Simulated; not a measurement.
Structures of equal composition on the (111)A surface of zinc-blende GaAs (Ga plane on top): 2x2 As adatom at H3; 2x2 As adatom at T1; 2x2 As adatom at T4. The slabs share one bottom face, and each structure is named by its start. These are constructed structures in small cells; real faces may alloy, dewet or reconstruct in larger ones, and not all known structures of the face are among them. Slabs of about 14 Å, Fermi-Dirac smearing of 0.025 eV. Bottom of the slabs: H caps. Relaxed from the named starts with such symmetry as they have, on meshes of like density; energies extrapolated to zero smearing; spin only where a row says so; no spin-orbit coupling, no U. Brackets mark spin-polarised runs, whose order is one that fits the cell. Where a second, spin-polarised start was run, the lower counts.

The numbers are results of PBE (plane waves to 420 eV, PAW), not measurements.

### Question
Rank these by energy per 1x1 cell (lowest first), as PBE gives it.

### Answer
2x2 As adatom at H3 (0.000 eV, gap 0.26 eV on the mesh), 2x2 As adatom at T4 (0.033 eV (1 As–As bonds broke), gap 0.28 eV on the mesh), 2x2 As adatom at T1 (0.335 eV [spin, 2.0 μB a cell], gap 0.62 eV on the mesh)
